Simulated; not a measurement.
## A computed series for Li: response to strain

Consider Li in the bcc (W type) structure (space group Im-3m, No. 229; a = 3.435 Å; relaxed with 0.1 eV smearing). Axes: x, y, z lie along the cube axes.

Strains are applied to the cell and any free atomic positions relax.

Level of theory: PBE/PAW, scalar-relativistic without spin-orbit coupling.

Notes on the quantities. energy relative to the base: free energy F.

```csv
case,volume per atom,energy relative to the base
base,20.27 Å³,0 meV/atom
tensor shear ε_xy = +1.43 %,20.26 Å³,(withheld)
tensor shear ε_xy = +0.86 %,20.27 Å³,+0.2 meV/atom
tensor shear ε_xy = +0.57 %,20.27 Å³,+0.1 meV/atom
tensor shear ε_xy = +1.14 %,20.27 Å³,(withheld)
tensor shear ε_xy = +1.71 %,20.26 Å³,(withheld)
tensor shear ε_xy = +0.29 %,20.27 Å³,0.0 meV/atom
tensor shear ε_xy = +2.00 %,20.26 Å³,(withheld)
```

Some entries are withheld; estimate them.


- tensor shear ε_xy = +1.43 %, energy relative to the base: +0.6 meV/atom
- tensor shear ε_xy = +1.14 %, energy relative to the base: +0.4 meV/atom
- tensor shear ε_xy = +1.71 %, energy relative to the base: +0.8 meV/atom
- tensor shear ε_xy = +2.00 %, energy relative to the base: +1.1 meV/atom

Stability against distortions was not tested.
